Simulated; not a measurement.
Step 2 of the relaxation of B interstitial in zinc-blende BAs, charge +1: positions (Å) and forces (eV/Å). All values below come from PBE, PAW (plane waves to 420 eV). 2×2×2 shifted k-points, no spin polarisation. The relaxation began from the geometry relaxed at the charge before, with small random moves. Other starts of this defect can end lower.

```
65
Lattice="9.6190 0.0000 0.0000 0.0000 0.0000 -9.6190 0.0000 9.6190 0.0000" Properties=species:S:1:pos:R:3:forces:R:3 pbc="T T T"
B      0.0086     0.0163    -0.0006   -0.0540    0.1689    0.1232
B     -0.1392     2.5071    -2.3013   -0.2376   -0.1292   -0.3152
B      2.4042     2.4312     0.0250   -0.0274   -0.2265   -0.1278
B      2.6030     0.0644    -2.4193    0.3430   -0.2238    0.0084
As     1.1952     3.6237    -1.1911    0.3234    0.1782    0.1053
As     0.6673     1.2374    -3.6072   -0.0199   -0.0211    0.0860
As     3.6922     1.2484    -1.1240   -0.1346   -0.0425    0.1822
As     3.6828     3.6901    -3.5627   -0.2437   -0.0097   -0.0669
B      0.0021     4.8326     0.0223    0.0670   -0.0739   -0.0275
B      0.0075     7.2513    -2.3909   -0.0045   -0.0756   -0.0714
B      2.4037     7.2504     0.0075   -0.0090    0.0267   -0.0432
B      2.4092     4.8532    -2.3888   -0.0765   -0.2670    0.0059
As     1.2199     8.4869    -1.2314   -0.0489   -0.1028    0.0042
As     1.2017     6.0326    -3.5810   -0.0959    0.0370   -0.0942
As     3.5993     6.0375    -1.1755    0.1458   -0.0348    0.0020
As     3.6918     8.3676    -3.6198   -0.0627    0.1053    0.1843
B     -0.1557    -0.0567    -4.8735    0.0331    0.0745    0.0630
B     -0.0036     2.4020    -7.1931    0.0651    0.0305    0.0107
B      2.5528     2.3914    -4.7654    0.6316    0.0109    0.0528
B      2.3942     0.0249    -7.2096    0.1523   -0.0896    0.0789
As     1.1968     3.5764    -5.9475   -0.0940    0.0495   -0.0937
As     1.2043     1.2166    -8.4053   -0.1127    0.0752   -0.0349
As     3.6799     1.1851    -6.0612   -0.0784    0.1563    0.1062
As     3.5976     3.6253    -8.4020    0.1127    0.1017    0.0861
B     -0.0031     4.8215    -4.7789    0.0625    0.0420    0.0527
B      0.0108     7.2302    -7.1967   -0.0168   -0.0160   -0.0112
B      2.3996     7.2234    -4.7779    0.0857    0.0543   -0.0901
B      2.4057     4.7992    -7.1688   -0.0129    0.0075   -0.0137
As     1.2067     8.4360    -5.9908    0.0052    0.0272    0.0201
As     1.2121     6.0190    -8.3905   -0.0821    0.1277   -0.0552
As     3.6021     6.0266    -5.9921   -0.0076    0.0241   -0.0158
As     3.6048     8.4334    -8.4001    0.0189   -0.0153    0.0540
B      4.8426     0.0041     0.0521   -0.0580    0.0677    0.0135
B      4.8234     2.4443    -2.3668    0.3968    0.0711    0.0179
B      7.2058     2.4396     0.0430    0.0066   -0.0381    0.0500
B      7.1862     0.0151    -2.3809    0.0558    0.0032    0.0168
As     6.0220     3.6446    -1.1607   -0.0606   -0.0098   -0.0861
As     6.0041     1.2228    -3.5922   -0.0298    0.1081    0.0658
As     8.3588     1.2107    -1.1373   -0.0431    0.0083   -0.0437
As     8.3495     3.6818    -3.5957    0.0151   -0.0861    0.1070
B      4.8005     4.8348     0.0253   -0.0146    0.0148    0.0318
B      4.8383     7.2000    -2.3667   -0.0367   -0.0183   -0.0933
B      7.2296     7.2245     0.0250   -0.0673    0.0130   -0.0360
B      7.1960     4.8573    -2.3655    0.0642    0.0178   -0.0732
As     6.0152     8.4193    -1.1669    0.0195    0.0257   -0.0213
As     6.0251     6.0322    -3.5904   -0.0887   -0.0199    0.0496
As     8.4304     6.0369    -1.1853   -0.0202    0.1043    0.1195
As     8.3563     8.3920    -3.5760   -0.0681    0.0038   -0.0592
B      4.8520    -0.0013    -4.8091   -0.0425   -0.0835   -0.1465
B      4.8295     2.4381    -7.2321    0.0058   -0.0784    0.0148
B      7.1944     2.4386    -4.8004   -0.0795   -0.0978    0.0293
B      7.2024    -0.0018    -7.2237   -0.0170    0.0551   -0.0280
As     6.0081     3.6394    -6.0106    0.0308    0.0233    0.0089
As     6.0260     1.2218    -8.3966   -0.0504   -0.0304   -0.0233
As     8.3474     1.2283    -6.0444   -0.0170   -0.0347   -0.0006
As     8.4279     3.6263    -8.3903   -0.0108    0.0496   -0.0072
B      4.8328     4.8571    -4.8044    0.0526    0.0534    0.0212
B      4.8024     7.2233    -7.2009   -0.0335    0.0176    0.0058
B      7.2043     7.2101    -4.8090    0.0499   -0.0583    0.0547
B      7.2270     4.8324    -7.2023   -0.0724   -0.0262    0.0353
As     6.0238     8.4131    -6.0137    0.0314    0.0193   -0.0290
As     6.0109     6.0294    -8.3966    0.0460   -0.0114   -0.0354
As     8.4275     6.0244    -5.9989    0.0158   -0.0112    0.0080
As     8.4264     8.4311    -8.4058    0.1222   -0.0599   -0.0488
B      2.6015     1.2230    -3.5901   -0.7291    0.0405   -0.0807
```

The cell's energy here lies 0.16 eV above the relaxed end, reached after 5 steps.
